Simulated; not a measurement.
F_O in rock-salt CaO (start: the O site; 64-site cell, 2×2×2 shifted sampling), O-rich (Δμ(O) = 0.00 eV, Δμ(F) = -2.93 eV, bounded by fluorite; only phases computed here count, gases as isolated molecules at 0 K). Computed with PBE, PAW (plane waves to 420 eV). In charge state +1 (not spin-polarised) the formation energy is 0.25 eV with the Fermi level at the valence-band maximum; take the Fermi level 1.70 eV above it, where this charge is the stable one. The crystal has 3.55 × 10^22 O sites per cm³.

Problem. Estimate the equilibrium concentration at 1300 K in the dilute limit, leaving out vibrational entropy and degeneracy.

Solution. E_f = 0.25 + (+1)(1.7) = 1.95 eV; kT = 0.1120 eV; c = N exp(−E_f / kT) = 3.55 × 10^22 × exp(−17.4) ≈ 10 × 10^14 cm^-3. An error of 0.2 eV in E_f moves this by a factor of 6.
